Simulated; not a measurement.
**Si (diamond structure), cut as tetrahedron centred on an atom, 51 Si atoms under an ending of 52 H atoms, 1.26 nm across**

These are PBE (plane waves to 420 eV, PAW) values and carry that method's errors.

k-points: zone centre alone; occupations: Fermi-Dirac, 0.020 eV; spin polarisation not allowed. Spin-orbit coupling is left out.

 The relaxation kept the symmetry of its start, so a lower minimum of less symmetry isn't excluded.

Levels round the gap, from the highest filled one. The participation number counts the atoms that a level spreads over, the last column its weight on the outer atoms and the ending.

```json
[
 {"level": "filled, level 121", "E (eV)": "-0.32", "participation number": "55", "weight": "0.60"},
 {"level": "filled, level 122", "E (eV)": "-0.32", "participation number": "55", "weight": "0.60"},
 {"level": "filled, level 123", "E (eV)": "-0.20", "participation number": "58", "weight": "0.64"},
 {"level": "filled, level 124", "E (eV)": "-0.20", "participation number": "58", "weight": "0.64"},
 {"level": "filled, level 125", "E (eV)": "-0.20", "participation number": "58", "weight": "0.64"},
 {"level": "filled, level 126", "E (eV)": "0.00", "participation number": "54", "weight": "0.57"},
 {"level": "filled, level 127", "E (eV)": "0.00", "participation number": "54", "weight": "0.57"},
 {"level": "filled, level 128", "E (eV)": "0.00", "participation number": "54", "weight": "0.57"},
 {"level": "empty, level 129", "E (eV)": "3.04", "participation number": "61", "weight": "0.59"},
 {"level": "empty, level 130", "E (eV)": "3.11", "participation number": "54", "weight": "0.57"},
 {"level": "empty, level 131", "E (eV)": "3.11", "participation number": "54", "weight": "0.57"},
 {"level": "empty, level 132", "E (eV)": "3.20", "participation number": "53", "weight": "0.66"},
 {"level": "empty, level 133", "E (eV)": "3.20", "participation number": "53", "weight": "0.66"},
 {"level": "empty, level 134", "E (eV)": "3.20", "participation number": "53", "weight": "0.66"},
 {"level": "empty, level 135", "E (eV)": "3.51", "participation number": "69", "weight": "0.67"},
 {"level": "empty, level 136", "E (eV)": "3.51", "participation number": "69", "weight": "0.67"}
]
```
